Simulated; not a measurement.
Start from WS₂ in the 2H-MoS2 type structure (space group P6_3/mmc, No. 194; a = 3.170 Å, c = 12.492 Å; layered, stacked along the Cartesian z axis).

Level of theory: r2SCAN+rVV10, no SOC.

For the base:

Band gap: 1.13 eV

One thing is altered: the layers are restacked (two layers a cell, second shifted by a/√3 one way, start P-6m2; a/√3 is a third of the long diagonal of a hexagonal layer's cell, and shifts in brackets are in units of the in-plane vectors) and relaxed.

Starting cell:

```yaml
crystal:
  lattice:
    - [-1.58498, -2.74527, 0.00000]
    - [-1.58498, 2.74527, 0.00000]
    - [0.00000, 0.00000, -12.49180]
  atoms:
    - { symbol: S, position: [0.66667, 0.33333, 0.00000] }
    - { symbol: W, position: [0.33333, 0.66667, 0.87490] }
    - { symbol: S, position: [0.66667, 0.33333, 0.74980] }
    - { symbol: S, position: [0.00000, 0.00000, 0.50000] }
    - { symbol: W, position: [0.66667, 0.33333, 0.37490] }
    - { symbol: S, position: [0.00000, 0.00000, 0.24980] }
```

Q: Predict the new band gap.

A: The band gap rises by 0.03 eV, from 1.13 eV to 1.16 eV.

Spin-orbit coupling, missing from the scalar runs, can matter with W. Whether these cells are dynamically stable was not tested.
